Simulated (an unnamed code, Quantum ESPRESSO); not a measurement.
One structure in several programs: Rb (Im-3m, 1 atom in the cell)

Self-consistent single point.

```
CELL_PARAMETERS angstrom
     -2.78262     2.78262     2.78262
      2.78262    -2.78262     2.78262
      2.78262     2.78262    -2.78262
ATOMIC_POSITIONS crystal
  Rb 0.00000 0.00000 0.00000
```

Shared settings, as the unnamed code writes them: kpoints.mp_grid.grid = 11 11 11; magnetization.spin_orbit = true; scf.occupations.method = gaussian; scf.occupations.width = 0.02 Ry. Potentials and cutoffs stand in the table.

| code | model | pressure (GPa) | cutoff |
|---|---|---|---|
| Quantum ESPRESSO | PBE, spin-orbit coupling, PSlibrary fully relativistic PAW (PBE) pseudopotentials | 0.17 | 40 Ry |
| unnamed code | PBE with spin-orbit coupling, default PAW files | 0.17 | 30.9 Ry |

The spread over the programs that give each value: pressure within 0.00 GPa.

The unnamed code's pressure is given at a fixed set of plane waves, as the other plane-wave codes print theirs.

The starting cell has typed, rounded lattice constants, without a prior relaxation at this level. Its lattice was rescaled by a random factor within 2.5 % of one.

Left out of this page: ABINIT (failed or unconverged); Elk, FLEUR and SIESTA (not drawn, or without a comparable value).

Keys are those of the unnamed code.
